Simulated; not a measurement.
**Fe: element substitutions**

The parent structure is Fe in the bcc (W type) structure (space group Im-3m, No. 229; ferromagnetic).

```yaml
crystal:
  lattice:
    - [-1.43228, 1.43228, 1.43228]
    - [1.43228, -1.43228, 1.43228]
    - [1.43228, 1.43228, -1.43228]
  atoms:
    - { symbol: Fe, position: [0.00000, 0.00000, 0.00000] }
```

Each row replaces one element on all its sites; cell and atoms are relaxed.

The values are results of r2SCAN, no spin-orbit coupling, not measurements.

| change | shortest interatomic distance | density |
|---|---|---|
| base | 2.481 Å | 7.89 g/cm³ |
| Fe → As | … | … |
| Fe → Ni | 2.395 Å | 9.22 g/cm³ |
| Fe → Ga | 2.868 Å | 6.38 g/cm³ |
| Fe → Sn | 3.266 Å | 7.35 g/cm³ |

Question: What belongs in the blanks?

Answer: 
- Fe → As, shortest interatomic distance: 2.903 Å
- Fe → As, density: 6.61 g/cm³

The magnetic state is the one reached from the starting moments; the real material's order can differ, and small cells can't hold many antiferromagnetic ones. No phonon test of stability was made. All cells are relaxed at zero pressure, where bcc As and bcc Ga are hypothetical; arsenic does take the bcc structure under very high pressure. For Ni and Sn in this form, whether it has been made was not checked. This is not the structure that Ni has at room temperature and ambient pressure. This is not the structure that Sn has at room temperature and ambient pressure.
